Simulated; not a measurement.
```yaml
crystal:
  lattice:
    - [0.00000, 3.16898, 3.16898]
    - [3.16898, 0.00000, 3.16898]
    - [3.16898, 3.16898, 0.00000]
  atoms:
    - { symbol: Mg, position: [0.25000, 0.25000, 0.25000] }
    - { symbol: Mg, position: [0.75000, 0.75000, 0.75000] }
    - { symbol: Si, position: [0.00000, 0.00000, 0.00000] }
```

Computed with r2SCAN with spin-orbit coupling, rigid bands (plane waves, PAW). Geometry: cell and atoms relaxed with r2SCAN.

**Question.** Predict the hole conductivity mass (n e² τ/σ) at 300 K, by direction if it differs.

**Answer.** 0.42 mₑ.

**Question.** Predict the electron conductivity mass (n e² τ/σ) at 300 K, by direction if it differs.

**Answer.** 0.29 mₑ.

**Question.** And the band gap?

**Answer.** 0.44 eV at this level; semilocal functionals usually fall short of the measured gap.

Rigid bands, one relaxation time for all states, no polarons.
